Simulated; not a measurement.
## CoGe (space group C2/m, No. 12; non-magnetic; a cell from a computed database, its experimental status unchecked)

```
CoGe
1.0
    5.75822    -1.85708     0.00000
    5.75822     1.85708     0.00000
   -0.80975     0.00000     4.79623
Co Ge
4 4
Direct
  0.00000   0.00000   0.00000
  0.00000   0.00000   0.50000
  0.80268   0.80268   0.67296
  0.19732   0.19732   0.32704
  0.81659   0.81659   0.18090
  0.18341   0.18341   0.81910
  0.56958   0.56958   0.28152
  0.43042   0.43042   0.71848
```

Method: DFT with PBEsol, PAW potentials and a 420 eV plane-wave cutoff, no spin-orbit coupling. Γ-centred 10×10×8 mesh, Fermi–Dirac width 0.05 eV.

```json
{
  "volume_per_atom": "12.82 Å³",
  "density": "8.52 g/cm³",
  "band_gap": "zero",
  "total_energy": "-4673.536 eV/atom (σ→0; compares only within this code and set-up)"
}
```

No phonon test of stability was made. Starting moments died away, wholly or in part, for the base; another magnetic solution may exist. The final runs are not spin-polarised.
